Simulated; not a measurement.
## Worked example: self-consistent single point of Yb (Fm-3m, 1 atom in the cell) in the unnamed code

Level of theory: PBE, PAW files (plane waves; the unnamed code).

The input file:

Unnamed-code input:
```yaml
# Yb
crystal:
  lattice:
    - [0.000000, 2.724625, 2.724625]
    - [2.724625, 0.000000, 2.724625]
    - [2.724625, 2.724625, 0.000000]
  atoms:
    - { symbol: Yb, position_ang: [0.000000, 0.000000, 0.000000] }
basis:
  ecutwfc: 420.0
kpoints:
  mp_grid:
    grid: [10, 10, 10]
hamiltonian:
  xc: pbe
  pseudopotentials:
    paw: { folder: ./paw }
    kind: paw
scf:
  occupations:
    method: fermi_dirac
    width: 0.1
output:
  forces: true
  eigenvalues: true
  stress: true
```

Log, with long lists cut:

```
WARN dft: RAYON_NUM_THREADS=1 ignored (pool sized by the plan → 1); use --threads N
Pseudopotentials: kind: paw
Pseudopotential: Yb, paw, valence charge 24
Crystal: 1 atoms, lattice volume = 40.453 Å³
Basis set: ecut = 420 eV, 749 PW (Γ), exchange–correlation on 54×54×54 points (8 copies of the dense FFT grid, shifted against one another)
Bands: 16, of which v1, the nominal top of the filled ones, is band 12 counted from 1 (11 counted from 0)
Symmetry: 48 space group operations
Space group: Fm-3m (ITA 225), of the structure as read, at distance tolerance 3.4e-5 Å
k-points: 47 of 1000
Initial density: superposition of atomic densities (chi_scale 0.1, normalization cell)
Initial wavefunctions: pseudopotential atomic-orbital guess
Eigensolver: davidson
Functional: x = pbe(κ = 0.804, μ = 0.2195149727645171), c = pbe(β = 0.06672455060314922)
SCF iter   1: F=—  HF=-13795.534380 eV  |F-HF|=—  |Δ(HF+E_count)|=         —  Δρ=6.15e-2  dr2=1.08e0  ethr=3.10e-3  ⟨swp⟩=6.0  Hψ=4107  notcnv=0
all-band conjugate gradients solve this SCF's bands
preconditioner: auto → Kerker (q_TF=auto, 2.501 Å⁻¹)
SCF iter   2: F=—  HF=-13797.343501 eV  |F-HF|=—  |Δ(HF+E_count)|=    1.81e0  Δρ=3.78e-1  dr2=4.32e1  ethr=3.10e-3  ⟨swp⟩=5.4  Hψ=2519  notcnv=0  defer=27  recentre
SCF iter   3: F=—  HF=-13795.461744 eV  |F-HF|=—  |Δ(HF+E_count)|=    1.88e0  Δρ=5.13e-2  dr2=7.59e-1  ethr=3.10e-3  ⟨swp⟩=4.2  Hψ=2525  notcnv=0
SCF iter   4: F=—  HF=-13795.399816 eV  |F-HF|=—  |Δ(HF+E_count)|=   6.19e-2  Δρ=4.02e-2  dr2=4.74e-1  ethr=3.10e-3  ⟨swp⟩=1.3  Hψ=1144  notcnv=0
SCF iter   5: F=—  HF=-13795.365682 eV  |F-HF|=—  |Δ(HF+E_count)|=   3.41e-2  Δρ=2.51e-2  dr2=1.89e-1  ethr=1.98e-3  ⟨swp⟩=1.0  Hψ=922  notcnv=0
SCF iter   6: F=—  HF=-13795.363225 eV  |F-HF|=—  |Δ(HF+E_count)|=   2.46e-3  Δρ=2.10e-2  dr2=1.48e-1  ethr=7.89e-4  ⟨swp⟩=3.3  Hψ=1615  notcnv=0
SCF iter   7: F=—  HF=-13795.379565 eV  |F-HF|=—  |Δ(HF+E_count)|=   1.63e-2  Δρ=3.89e-2  dr2=4.80e-1  ethr=6.15e-4  ⟨swp⟩=1.0  Hψ=952  notcnv=0  recentre
SCF iter   8: F=—  HF=-13795.377910 eV  |F-HF|=—  |Δ(HF+E_count)|=   1.66e-3  Δρ=2.44e-2  dr2=1.78e-1  ethr=6.15e-4  ⟨swp⟩=3.0  Hψ=1399  notcnv=0
SCF iter   9: F=—  HF=-13795.384615 eV  |F-HF|=—  |Δ(HF+E_count)|=   6.71e-3  Δρ=2.73e-2  dr2=2.27e-1  ethr=6.15e-4  ⟨swp⟩=1.0  Hψ=1128  notcnv=0
SCF iter  10: F=—  HF=-13795.377937 eV  |F-HF|=—  |Δ(HF+E_count)|=   6.68e-3  Δρ=2.48e-2  dr2=1.86e-1  ethr=6.15e-4  ⟨swp⟩=1.0  Hψ=753  notcnv=0
SCF iter  11: F=—  HF=-13795.359584 eV  |F-HF|=—  |Δ(HF+E_count)|=   1.84e-2  Δρ=5.33e-3  dr2=8.37e-3  ethr=6.15e-4  ⟨swp⟩=1.0  Hψ=753  notcnv=0
SCF iter  12: F=—  HF=-13795.360421 eV  |F-HF|=—  |Δ(HF+E_count)|=   8.37e-4  Δρ=4.98e-3  dr2=8.12e-3  ethr=3.49e-5  ⟨swp⟩=2.3  Hψ=1650  notcnv=0
SCF iter  13: F=—  HF=-13795.359959 eV  |F-HF|=—  |Δ(HF+E_count)|=   4.62e-4  Δρ=2.25e-3  dr2=1.80e-3  ethr=3.39e-5  ⟨swp⟩=1.0  Hψ=768  notcnv=0
SCF iter  14: F=—  HF=-13795.359797 eV  |F-HF|=—  |Δ(HF+E_count)|=   1.62e-4  Δρ=1.85e-3  dr2=1.25e-3  ethr=7.51e-6  ⟨swp⟩=1.5  Hψ=854  notcnv=0
SCF iter  15: F=—  HF=-13795.360015 eV  |F-HF|=—  |Δ(HF+E_count)|=   2.17e-4  Δρ=3.22e-3  dr2=2.98e-3  ethr=5.21e-6  ⟨swp⟩=2.0  Hψ=1193  notcnv=0  recentre
SCF iter  16: F=—  HF=-13795.360173 eV  |F-HF|=—  |Δ(HF+E_count)|=   1.58e-4  Δρ=3.89e-3  dr2=4.51e-3  ethr=5.21e-6  ⟨swp⟩=1.0  Hψ=760  notcnv=0
SCF iter  17: F=—  HF=-13795.359953 eV  |F-HF|=—  |Δ(HF+E_count)|=   2.19e-4  Δρ=1.67e-3  dr2=9.49e-4  ethr=5.21e-6  ⟨swp⟩=2.0  Hψ=1077  notcnv=0
SCF iter  18: F=—  HF=-13795.359907 eV  |F-HF|=—  |Δ(HF+E_count)|=   4.63e-5  Δρ=2.54e-4  dr2=1.99e-5  ethr=3.96e-6  ⟨swp⟩=1.0  Hψ=753  notcnv=0
SCF iter  19: F=—  HF=-13795.359923 eV  |F-HF|=—  |Δ(HF+E_count)|=   1.53e-5  Δρ=2.66e-4  dr2=1.75e-5  ethr=8.30e-8  ⟨swp⟩=2.2  Hψ=1349  notcnv=0
SCF iter  20: F=—  HF=-13795.359926 eV  |F-HF|=—  |Δ(HF+E_count)|=   3.90e-6  Δρ=9.41e-5  dr2=2.32e-6  ethr=7.31e-8  ⟨swp⟩=1.4  Hψ=911  notcnv=0
SCF iter  21: F=—  HF=-13795.359927 eV  |F-HF|=—  |Δ(HF+E_count)|=   1.06e-6  Δρ=2.60e-5  dr2=2.63e-7  ethr=9.65e-9  ⟨swp⟩=2.3  Hψ=1250  notcnv=0
SCF iter  22: F=-13795.359928 eV  HF=-13795.359928 eV  |F-HF|=6.50e-9  |Δ(HF+E_count)|=   1.55e-7  Δρ=5.40e-6  dr2=9.78e-9  ethr=4.17e-10  ⟨swp⟩=5.2  Hψ=4140  notcnv=0
SCF 1 converged in 22 iterations: F = -13795.359928 eV  dr2 = 9.78e-9
SCF converged after 22 iterations
Free energy (F): -13795.359928 eV
Harris-Foulkes:  -13795.359928 eV  (|F-HF|=6.50e-9)
Internal energy: -13795.267919 eV  (E = F + TS)
E sigma→0 (E₀):  -13795.313923 eV
Entropy (-TS):   -0.092009 eV (-92.009 meV/atom)
Fermi energy:    9.121306 eV
--- Per-component energies (eV) ---
  E_band       = -40.679355
  E_kinetic    = 339.171478
  E_local      = -6921.331460  (includes V_loc(G=0)·N_el)
  E_nonlocal   = 959.911032
  E_hartree    = 3000.149480
  E_xc         = -158.690723
  E_vxc        = -184.197928  (∫ρ·V_xc dr)
  E_paw        = -7525.213732  (= ΣΔE_a)
  E_vpaw       = -234.530607  (= ΣTr[D̂ρ^β])
  E_aug_tail   = 0.000010  (compensation charges beyond the density's cutoff)
  E_ewald      = -3489.264003
  E_smearing   = -0.092009  (= −TS)
  E_closure    = 0.000000  (closes the sum)
  Σ components = -13795.359928   (vs F -13795.359928, Δ=0.00e0)
--- Forces (eV/Å), atoms counted from 1 ---
  atom   1  Yb     0.00000000    -0.00000000    -0.00000000
  max |Σ_I F_I| component: 1.89e-31 eV/Å
--- Stress (GPa, compression-positive) ---
       -1.820420       0.000000       0.000000
        0.000000      -1.820420       0.000000
        0.000000       0.000000      -1.820420
  P = ⅓ Tr σ = -1.8204 GPa (-18.204 kbar)
  The stress holds the Pulay correction. Without it, at fixed plane waves, as pw.x and ABINIT print it: P = -1.8770 GPa
--- Band table (eV; the first three rows and the last of 47) ---
  k-point 0: bands = ["-42.7224", "-14.9637", "-14.9637", "-14.9637", "4.1900", "8.5191", "8.5883", "8.5883", "8.5883", "8.6632", "8.6632", "8.6632", "11.8467", "11.8467", "11.8467", "13.7286"]
  k-point 1: bands = ["-42.7216", "-14.9858", "-14.9667", "-14.9667", "4.3955", "8.5218", "8.5852", "8.5926", "8.5926", "8.6536", "8.6536", "8.6634", "11.5649", "11.9463", "11.9463", "13.6121"]
  k-point 2: bands = ["-42.7193", "-15.0430", "-14.9746", "-14.9746", "4.9837", "8.5299", "8.5777", "8.6033", "8.6033", "8.6327", "8.6327", "8.6641", "10.9330", "12.0848", "12.0848", "13.5403"]
  k-point 46: bands = ["-42.7102", "-15.1319", "-15.0919", "-15.0486", "8.5318", "8.5796", "8.5883", "8.5889", "8.5998", "8.6161", "8.6346", "9.0099", "9.6610", "9.9862", "11.8256", "15.3800"]
```

The run converged in 22 iterations.

The starting cell comes from a database of computed structures (which also holds hypothetical and non-ambient phases and stackings), without a prior relaxation at this level. Spin-orbit coupling is off. Spin polarisation is off. The unnamed code's pressure includes its estimate of the finite-basis (Pulay) stress.
